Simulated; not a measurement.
ZrO2 (Pbca, No. 61, 24 atoms in the cell; start mp-1190186; a measured phase of this formula has another space group) was calculated with r²SCAN+rVV10 (PAW).

Numerical settings: plane-wave cutoff 560 eV, 8×4×6 k mesh (along the axes of the cell as run), Fermi–Dirac smearing 0.01 eV, scalar-relativistic PAW data made under PBE.

Cell (relaxed at this level):

```
CELL_PARAMETERS angstrom
      5.08418     0.00000     0.00000
      0.00000    10.06488     0.00000
      0.00000     0.00000     5.26174
ATOMIC_POSITIONS crystal
  Zr 0.75351 0.38457 0.96595
  Zr 0.24649 0.61543 0.03405
  Zr 0.74649 0.61543 0.46595
  Zr 0.25351 0.38457 0.53405
  Zr 0.25351 0.11543 0.03405
  Zr 0.74649 0.88457 0.96595
  Zr 0.24649 0.88457 0.53405
  Zr 0.75351 0.11543 0.46595
  O  0.63044 0.29045 0.62431
  O  0.36956 0.70955 0.37569
  O  0.86956 0.70955 0.12431
  O  0.13044 0.29045 0.87569
  O  0.13044 0.20955 0.37569
  O  0.86956 0.79045 0.62431
  O  0.36956 0.79045 0.87569
  O  0.63044 0.20955 0.12431
  O  0.99771 0.47730 0.26130
  O  0.00229 0.52270 0.73870
  O  0.50229 0.52270 0.76130
  O  0.49771 0.47730 0.23870
  O  0.49771 0.02270 0.73870
  O  0.50229 0.97730 0.26130
  O  0.00229 0.97730 0.23870
  O  0.99771 0.02270 0.76130
```

Task: Predict the band gap and smallest direct gap on the k points sampled.

Result: 
band gap: 4.29 eV
smallest direct gap on the k points sampled: 4.43 eV

Spin–orbit coupling is not included.

It cost around 9 core-minutes (rough) of CPU time.

A start named mp-… is a Materials Project structure, which need not be a measured phase.

The program is a quantum-chemistry and plane-wave code.
